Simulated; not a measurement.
Relaxation of the outer planes of the (100) surface of rock-salt NbC in its 1x1 cell (cut with top plane C + Nb, bottom plane C + Nb), outermost plane spacing 2.24 Å in the ideal cut.

Level of theory: PBE (plane waves to 420 eV, PAW).

Set-up: 8 atoms, C4Nb4, 6.7 Å thick at the start (thin: gaps and levels are the slab's own); mesh 12x12x1; 0.1 eV smearing; dipole correction on; all atoms relaxed; start symmetry kept, larger cells not searched; no spin, no spin-orbit, no U.

| plane | atoms | bulk spacing to the next (Å) | relaxed spacing (Å) | change (%) | rumpling (Å) |
|---|---|---|---|---|---|
| 1 | C + Nb | 2.243 | (withheld) | (withheld) | (withheld) |

### Question
Fill in the missing entries.

### Answer

- 1, relaxed spacing (Å): 2.194
- 1, change (%): -2.2
- 1, rumpling (Å): 0.17 (C outermost)
